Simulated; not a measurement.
The parent structure is CoAs (space group Pnma, No. 62; a = 5.2375 Å, b = 3.4276 Å, c = 5.7247 Å; non-magnetic; a cell from a computed database, its experimental status unchecked).

Method: DFT with PBEsol, PAW potentials and a 420 eV plane-wave cutoff, no SOC.

Base values:

| Quantity | Result |
|---|---|
| Shortest interatomic distance | 2.278 Å |

Perturbation: a hydrostatic pressure of 3 GPa.

Q: What does the calculation give for the shortest interatomic distance after the change?

A: The shortest interatomic distance falls by 0.008 Å (2.278 Å → 2.270 Å).

Load acts through the strain it causes; cell and atoms are relaxed under it. No phonon test of stability was made. Seeded moments were not kept for the base. All final runs are without spin polarisation.
